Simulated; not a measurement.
We look at the energy of the reaction as written. Reaction: 1/6 cell B → cell A. A negative value means that the right-hand side lies lower.

Cell A: a sheet of composition CsAu built on Au (fcc, Fm-3m) (110), with 1 atoms on that crystal's sites, 2 atoms, rectangular cell of 4.16 × 5.88 Å (24.5 Å²), symmetry Pmmm within 0.02 Å, 0.0 Å thick under 16 Å of vacuum, in-plane vectors held at the crystal's; planes from bottom to top: CsAu, all atoms in one plane; foreign atoms: Cs bound to 4 Au at 3.60 Å; spin state with PBE: run without spin, k-point mesh 11×8×1.
```
AuCs
1.0
    4.15810     0.00000     0.00000
    0.00000     5.88044     0.00000
    0.00000     0.00000    16.00000
Cs Au
1 1
Direct
  0.00000   0.00000   0.50000
  0.50000   0.50000   0.50000
```

Cell B: a stack of composition Cs6Au6 on the in-plane vectors of Au (fcc, Fm-3m) (110), but not a cut of that crystal, 12 atoms, rectangular cell of 4.16 × 5.88 Å (24.5 Å²), symmetry Pmma within 0.02 Å, 16.0 Å thick under 15 Å of vacuum, so it may be strained; planes from bottom to top: CsAu × 6; foreign atoms: two times Cs bound to 6 Au at 3.60–3.74 Å; two times Cs bound to 8 Au at 3.60–3.83 Å; two times Cs bound to 8 Au at 3.60–3.86 Å; a model cell; spin state with PBE: run without spin, k-point mesh 11×8×1.
```xyz
12
Lattice="4.1581 0.0000 0.0000 0.0000 5.8804 0.0000 0.0000 0.0000 30.7011" Properties=species:S:1:pos:R:3 pbc="T T T"
Cs     0.0000     0.0000     7.3568
Au     2.0790     2.9402     7.5181
Cs     0.0000     2.9402    10.6051
Au     2.0790     0.0000    10.4663
Cs     0.0000     0.0000    13.7184
Au     2.0790     2.9402    13.8255
Cs     0.0000     2.9402    16.9826
Au     2.0790     0.0000    16.8756
Cs     0.0000     0.0000    20.0960
Au     2.0790     2.9402    20.2348
Cs     0.0000     2.9402    23.3443
Au     2.0790     0.0000    23.1830
```

Computed with an electronic-structure code (plane waves, PAW), the program's default PAW set, cutoff 420 eV, 500 eV for r2SCAN. The structures are at rest with PBE, within the held lattices; other levels are single points on them. Neutral cells; Fermi-Dirac smearing of at most 0.10 eV in the solids, energies taken to zero width. The lattices are those relaxed with PBE or held as stated, so at other levels the solids can be strained, which adds to the spread. A dispersion term (D3(BJ), or D4 for r2SCAN) was computed beside these levels and is taken off wherever the name lacks it. The PAW files were made for PBE and serve at the other functionals too. Space groups of crystals are read within 0.01 Å. Static lattices, no vibrational contributions. Cells are local rest points, mostly with their start's symmetry. The runs are scalar-relativistic, without spin-orbit coupling. No correction for cell size. Cell A has symmetry Pmmm within 0.02 Å and got no random move, so less symmetric positions, which may lie lower, weren't tried. Cell B has symmetry Pmma within 0.02 Å and got no random move, so less symmetric positions, which may lie lower, weren't tried.

Predict the value from PBE.

0.38 eV, for 1/6 cell B → cell A.

What do the other levels give, and how wide is the spread?


```
Method  value (eV)  less PBE
------  ----------  --------
r2SCAN        0.55      0.17
```

The levels shown span 0.17 eV, from PBE (0.38) to r2SCAN (0.55).

The program is a quantum-chemistry and plane-wave code.
